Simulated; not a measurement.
Step 2 of the relaxation of H interstitial in alpha Ga2O3, charge +1: positions (Å) and forces (eV/Å). Level of theory: PBE, PAW (plane waves to 420 eV). 2×2×2 Γ-centred k-points, no spin polarisation. The relaxation began from host sites, with small random moves. Other starts of this defect can end lower.

```
121
Lattice="10.1157 0.0000 0.0000 -5.0578 8.7604 0.0000 0.0000 0.0000 13.6234" Properties=species:S:1:pos:R:3:forces:R:3 pbc="T T T"
Ga    -0.0017    -0.0021     1.9620   -0.0575   -0.0155    0.1523
Ga    -0.0050    -0.0005     4.8413    0.0725   -0.0063    0.0363
Ga     0.0073    -0.0238     8.7418   -0.4385    0.0383    0.0746
Ga    -0.0903    -0.0539    11.6867   -0.3279    0.1669   -0.2353
Ga     0.0207     2.9224     0.3138   -0.1122   -0.0051    0.0086
Ga     0.0017     2.9207     4.2336   -0.0101    0.0400   -0.0336
Ga    -0.0063     2.9253     7.1059   -0.0339    0.0298   -0.1011
Ga    -0.0248     2.9042    11.0417    0.4094    0.3596    0.4935
Ga     2.5243     1.4636     2.5845   -0.0102   -0.0395    0.2187
Ga     2.5346     1.4689     6.4757   -0.0689   -0.0511   -0.3413
Ga     2.5764     1.4942     9.2798    0.0917    0.5187   -0.2917
Ga     2.5329     1.4456    13.3582    0.2984    0.7471    0.3928
O     -0.7692     1.3285     3.4106    0.0333   -0.0276   -0.0447
O     -1.7451     3.0398    10.2199   -0.2453   -0.0820   -0.1092
O     -0.7603     1.5655    12.4722   -0.0949    0.0739    0.0012
O     -1.5373     2.9234     5.6734    0.0604   -0.0368    0.0699
O      1.5305    -0.0028     3.4120    0.0049    0.0480   -0.0489
O      0.8208     1.3040    10.2473    1.1805   -0.5597    0.3628
O      0.7670     1.5951     5.6812    0.0115   -0.0535    0.0333
O     -0.7564     4.2399    12.4802   -0.0949   -0.0487    0.0073
O      1.7516     0.1074     7.9855    0.2985    0.2770   -0.1910
O      0.9977     1.4454     1.1384    0.0011    0.0380   -0.1283
O      1.5447     2.9014    12.5237   -0.0868    0.0642   -0.2615
O      0.7668     4.2528     5.6800    0.0089   -0.0637   -0.0141
O      3.2814     0.1350     1.1301   -0.0759   -0.3183   -0.1758
O      1.7604     2.7940     7.9362    0.1368   -0.0781    0.1076
O      3.4991     0.0086    10.2554   -0.9993    0.2188    0.3507
O      1.7638     3.0524     3.4084   -0.0444    0.0038    0.0090
O      4.0553     1.4467     7.9383    0.1501    0.0725    0.0460
O      3.3006     2.7846     1.1518   -0.0094   -0.0308   -0.0637
Ga    -2.5286     4.3656     1.9711    0.0722    0.0021    0.0561
Ga    -2.5240     4.3841     4.8425   -0.0259    0.0281   -0.0008
Ga    -2.5204     4.3760     8.7714   -0.0979    0.0895   -0.1064
Ga    -2.5306     4.3782    11.6730    0.1758   -0.2017    0.0018
Ga    -2.4922     7.2584     0.3022    0.0225   -0.1743    0.8176
Ga    -2.5286     7.3004     4.2395   -0.0561   -0.0355   -0.0406
Ga    -2.5298     7.3015     7.1151    0.0806   -0.1053   -0.0435
Ga    -2.5390     7.2624    11.0663    0.4549   -1.3369   -0.4076
Ga    -0.0042     5.8379     2.5835    0.0712    0.0135    0.0606
Ga     0.0028     5.8434     6.5063   -0.1038    0.0131   -0.0754
Ga     0.0078     5.8355     9.3892   -0.1370    0.0316   -0.0621
Ga     0.0104     5.8298    13.3160    0.2095   -0.2289    0.1520
O     -3.2978     5.7091     3.4025    0.0266    0.0449    0.0159
O     -4.3005     7.4448    10.2804   -0.0510   -0.2774   -0.2375
O     -3.2976     5.9537    12.5337    0.1800    0.3520   -0.2948
O     -4.0579     7.3083     5.6895   -0.0597    0.0149   -0.0399
O     -0.9972     4.3799     3.4082    0.0138   -0.0281    0.0115
O     -1.7796     5.6826    10.2216    0.1177    0.2392    0.1276
O     -1.7692     5.9768     5.6781    0.0961   -0.0293    0.0614
O     -3.2636     8.6664    12.4130   -0.4426    0.7348   -1.5126
O     -0.7656     4.5100     7.9521    0.0342    0.0319    0.0279
O     -1.5259     5.8229     1.1443    0.0064   -0.0118   -0.0493
O     -0.9834     7.2833    12.5110   -0.4508    0.1852   -0.2819
O     -1.7627     8.6278     5.6822    0.0018    0.0871    0.0566
O      0.7688     4.5123     1.1438    0.0219    0.0086   -0.0295
O     -0.7754     7.1630     7.9561    0.1054    0.2575    0.2167
O      1.0004     4.3719    10.2233   -0.0919   -0.1377   -0.0229
O     -0.7716     7.4326     3.4106    0.0411    0.0325   -0.0609
O      1.5378     5.8437     7.9384   -0.0601   -0.0653    0.1707
O      0.7516     7.1659     1.1393    0.0650    0.0133   -0.0329
Ga     5.0500    -0.0009     1.9721    0.0467   -0.0130    0.0686
Ga     5.0651    -0.0033     4.8498   -0.0700   -0.0480   -0.0057
Ga     5.0976     0.0149     8.7776   -0.0615   -0.4204   -0.2225
Ga     5.0366     0.0279    11.7043    0.5921   -0.4652   -0.1914
Ga     5.0539     2.9221     0.3277    0.0127   -0.1066   -0.0878
Ga     5.0574     2.9159     4.2284    0.0467    0.1076   -0.0604
Ga     5.0651     2.9387     7.1000    0.0211   -0.0722   -0.0213
Ga     5.0880     2.9457    11.0319   -0.3810   -0.3451    0.2557
Ga     7.5854     1.4546     2.5840    0.0300   -0.0005    0.0045
Ga     7.5860     1.4678     6.4970   -0.0150   -0.1000   -0.0751
Ga     7.5855     1.4629     9.3803    0.0717   -0.1134   -0.0505
Ga     7.5741     1.4596    13.3271    0.1837   -0.0258    0.0611
O      4.2900     1.3304     3.4052   -0.0437   -0.1006   -0.0261
O      3.3025     3.0643    10.2412   -0.0477   -0.3399   -0.3513
O      4.2795     1.5541    12.4962   -0.1312    0.5816    0.2023
O      3.5305     2.9306     5.6745   -0.0150   -0.0744    0.0800
O      6.5837    -0.0020     3.4069    0.0565   -0.0119    0.0149
O      5.8189     1.3270    10.2106   -0.0899   -0.0105    0.0423
O      5.8181     1.5889     5.6796    0.0346    0.0993    0.0469
O      4.2947     4.2378    12.4906    0.0746   -0.0354    0.0634
O      6.8120     0.1315     7.9405    0.2755    0.0383   -0.0761
O      6.0524     1.4524     1.1406   -0.0251    0.0838   -0.0843
O      6.5855     2.9094    12.4832    0.0105    0.0848   -0.0364
O      5.8314     4.2504     5.6716   -0.0423   -0.0300    0.0955
O      8.3536     0.1287     1.1334   -0.0371    0.0118   -0.0028
O      6.8218     2.7805     7.9526   -0.0617    0.1042    0.0110
O      8.5705    -0.0271    10.1806    0.2179    0.2247    0.1985
O      6.8265     3.0496     3.4073   -0.0469   -0.0340   -0.0109
O      9.1223     1.4714     7.9490    0.1902   -0.2128    0.2141
O      8.3620     2.7849     1.1232   -0.0027   -0.0716   -0.0322
Ga     2.5307     4.3811     1.9681    0.0083    0.0171    0.0749
Ga     2.5319     4.3907     4.8419   -0.0183    0.0289    0.0388
Ga     2.5241     4.3899     8.7713    0.0914    0.1377    0.0376
Ga     2.5329     4.3678    11.6559   -0.0949   -0.0618    0.1593
Ga     2.5130     7.2982     0.3206    0.0372   -0.0304    0.0391
Ga     2.5319     7.3010     4.2293   -0.0608   -0.0100    0.0326
Ga     2.5302     7.2978     7.1047    0.0314    0.0409   -0.0186
Ga     2.5094     7.2940    11.0437   -0.2152   -0.0792   -0.0006
Ga     5.0612     5.8475     2.5792   -0.0468   -0.1439    0.1320
Ga     5.0679     5.8401     6.5050   -0.0496    0.0531   -0.0932
Ga     5.0564     5.8319     9.3901   -0.0657    0.1328   -0.0279
Ga     5.0563     5.8182    13.3310   -0.3120    0.0829    0.1650
O      1.7668     5.7093     3.4111   -0.0776   -0.0092   -0.0532
O      0.7448     7.4370    10.2205   -0.1287    0.0690    0.0260
O      1.7691     5.9620    12.4924   -0.0788    0.0420   -0.0353
O      0.9955     7.2979     5.6811    0.0145    0.0362   -0.0380
O      4.0634     4.3839     3.4108    0.0132   -0.0030   -0.0353
O      3.2936     5.7123    10.2266    0.0527   -0.0465   -0.1046
O      3.3036     5.9763     5.6833   -0.0124   -0.0063   -0.0171
O      1.7618     8.6243    12.4874   -0.0902    0.0189   -0.0515
O      4.2962     4.5121     7.9517   -0.0832   -0.0588    0.0666
O      3.5232     5.8378     1.1389    0.0948    0.0428   -0.0655
O      4.0356     7.2950    12.4953    0.0944   -0.4371    0.2526
O      3.2945     8.6273     5.6765   -0.0144    0.0694    0.0519
O      5.8321     4.4999     1.1500   -0.1349    0.1076   -0.1226
O      4.2941     7.1661     7.9519   -0.0268   -0.1139   -0.0076
O      6.0539     4.3800    10.2268    0.2307    0.1922   -0.0883
O      4.2877     7.4314     3.4045    0.0813    0.0494   -0.0398
O      6.5815     5.8458     7.9570    0.0787   -0.0846    0.1297
O      5.8239     7.1786     1.1205    0.3010    0.0263   -0.3273
H      2.0040     0.4985    11.0075   -0.6809    0.4041    1.0945
```

The cell's energy here lies 1.79 eV above the relaxed end, reached after 15 steps.
